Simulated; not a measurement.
The starting structures come from a database of crystals and need not be the phases stable at ambient conditions.

 Where the default PAW files enter, the runs use the earlier of the program's two default sets.

By PBEsol, the system below comes out a metal.

Here is the system:

```yaml
crystal:
  lattice:
    - [2.90561, 0.00000, 0.00000]
    - [0.00000, 2.90561, 0.00000]
    - [1.45280, -1.45280, 2.05457]
  atoms:
    - { symbol: Ti, position: [0.00000, 0.00000, 0.00000] }
```

Space group of this cell: Fm-3m, fcc (Cu type). The cell is taken as given; by PBEsol its mean pressure is -4.2 GPa.

Method: PBEsol (plane waves, PAW).

The current runs along the normal of the first two printed vectors; no spin-orbit coupling. Scaled by the factor s: all lengths (ions clamped). Meshes 28×28×28 and 32×32 across the current in all rows.

```json
[
 {"s": "0.98", "mean pressure (GPa)": "2.6", "ballistic conductance per area (both spins) (× 10¹⁵ S/m²)": "1.37"},
 {"s": "1.00", "mean pressure (GPa)": "-4.2", "ballistic conductance per area (both spins) (× 10¹⁵ S/m²)": "1.29"},
 {"s": "1.02", "mean pressure (GPa)": "-9.5", "ballistic conductance per area (both spins) (× 10¹⁵ S/m²)": "?"}
]
```

Question: Take the slope of the ballistic conductance per area (both spins) against ln s from the two given rows, extrapolate to s = 1.02, and say what the run there gives.

Answer: Slope = (1.37 − 1.29) / ln 0.98 = -3.96 × 10¹⁵ S/m². The line gives 1.29 + (-3.96) × ln 1.02 = 1.21 × 10¹⁵ S/m². The run gives 1.20 × 10¹⁵ S/m², close to the line: the difference is within what the rounding of the rows allows.
